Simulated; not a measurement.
System: SiO2 (C2/c, No. 15). Method: PBE (plane waves, PAW).

Numerical settings: plane-wave cutoff 520 eV, 10×10×10 k mesh, Fermi–Dirac smearing 0.05 eV, scalar-relativistic PAW data made under PBE.

The cell is scaled about its equilibrium volume:

Shape and atoms are relaxed at each volume.

```csv
V (Å³/atom),P (GPa),direct gap at Γ (eV),smallest gap on the k mesh (eV)
11.562,3.67,1.593,1.077
11.803,1.80,1.653,1.123
12.044,0.01,1.695,1.158
12.285,-1.67,1.721,1.184
12.526,-3.17,1.742,1.208
```

The fundamental gap (1.16 eV at the equilibrium volume, on the SCF mesh) lies elsewhere than Γ–Γ.

Note: the relaxation could not lower the start's symmetry, so the cell can be a saddle point above a distorted one; the volume lies 6 % above that of the published cell; the bulk modulus comes from volumes at which shape and atoms were relaxed.
